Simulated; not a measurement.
## Cohesive energy of SiF4 (I-43m, No. 217, 5 atoms in the cell) at several levels of theory

No measured value is used here.

| level (code) | value (eV/atom) | cell (Å³/atom) |
|---|---|---|
| LDA | 5.76 | 13.54 |
| BLYP | 4.87 | 27.96 |
| PBE | 4.99 | 19.49 |
| PBEsol | 5.25 | 18.17 |
| revPBE | 4.76 | 26.55 |
| PBE-D3(BJ) | 5.04 | 16.87 |
| PBEsol-D3(BJ) | 5.29 | 15.98 |
| rVV10 | 4.97 | 15.23 |
| r²SCAN-D4 | 5.06 | 14.76 |
| r²SCAN+rVV10 | 5.07 | 14.41 |
| HSE06 | 4.86 | 18.46 |
| PBE0 | 4.85 | 18.47 |

Free atoms are spin-polarised, in the lowest state found; at levels without +SOC their spin–orbit coupling is left out.  LDA, BLYP, PBE, PBEsol, revPBE, PBE-D3(BJ), PBEsol-D3(BJ), rVV10, r²SCAN-D4, r²SCAN+rVV10, HSE06, PBE0: the relaxation could not lower the start's symmetry, so the cell can be a saddle point above a distorted one. Each level is taken at its own relaxed cell. Cutoffs and k meshes differ between the levels. The program's density-functional and Hartree–Fock values are scalar-relativistic unless marked +SOC, with PAW data made under PBE.

The program is a code for electronic structure.
